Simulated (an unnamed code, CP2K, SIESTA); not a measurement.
One structure in several programs: SnO2 (R-3m, 3 atoms in the cell)

Band-structure calculation.

```yaml
crystal:
  lattice:
    - [1.61709, 0.93363, 4.80059]
    - [-1.61709, 0.93363, 4.80059]
    - [0.00000, -1.86726, 4.80059]
  atoms:
    - { symbol: Sn, position: [0.50000, 0.50000, 0.50000] }
    - { symbol: O, position: [0.23717, 0.23717, 0.23717] }
    - { symbol: O, position: [0.76283, 0.76283, 0.76283] }
```

Shared settings, as the unnamed code writes them: kpoints.mp_grid.grid = 12 12 12; scf.occupations.method = fermi_dirac; scf.occupations.width = 0.01 eV. Potentials and cutoffs stand in the table.

| code | model | gap along the path (eV) | smallest direct gap (eV) | cutoff |
|---|---|---|---|---|
| unnamed code | LDA (PW92), PAW files made with PBE | 1.82 | 1.89 | default |
| SIESTA | LDA PW92, numerical atomic orbitals DZP, PseudoDojo LDA standard norm-conserving potentials (rewritten from UPF to PSML) | 1.74 | 1.79 | grid 300 Ry |
| CP2K | LDA (Pade form), GPW, DZVP-MOLOPT-SR-GTH basis, GTH-PADE potentials (GTH_POTENTIALS) | 1.56 | 1.62 | grid 450 Ry |

The paths differ: the unnamed code's runs only Γ–L–B1, while those of SIESTA and CP2K also pass through Z, X, F and P. The unnamed code's two values are therefore upper bounds to what it would give on the full path. On its 12 × 12 × 12 mesh its gap is 1.77 eV.

SIESTA and CP2K use small atom-centred bases, whose incompleteness enters pressures, forces and empty levels differently from a plane-wave cutoff.

The starting cell comes from a database of computed structures (which also holds hypothetical and non-ambient phases and stackings), without a prior relaxation at this level.

Keys are those of the unnamed code.
